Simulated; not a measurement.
# VPbO3, response to strain

Consider VPbO3 (space group P4mm, No. 99; a = 3.752 Å, c = 4.733 Å; ferromagnetic).

Strains are applied to the cell and any free atomic positions relax.

Level of theory: PBEsol, PAW, cutoff 420 eV, no spin-orbit coupling, earlier PAW set.

Notes on the quantities. pressure: mean of the normal stresses, compression positive.

```csv
isotropic strain (%),pressure (GPa)
-5.7,23.2
-1.25,3.2
-1.13,2.9
0,0.0
0.19,?
3.8,-6.5
```

Task: Fit P = P₀ − Bδ + Cδ² with δ = (1 + ε)³ − 1 to the rows shown and predict the withheld row.

Result: Least squares on the printed values gives P₀ = -0.4 GPa, B = 91.2 GPa (at held cell shape), C = 339 GPa (largest residual 0.4 GPa); this predicts -0.9 GPa, and the run gives -0.4 GPa, 0.5 higher.

The magnetic state is the one reached from the starting moments; the real material's order can differ, and small cells can't hold many antiferromagnetic ones. Whether these cells are dynamically stable was not tested. No Hubbard U is applied, and correlation can decide whether such a compound is a metal.
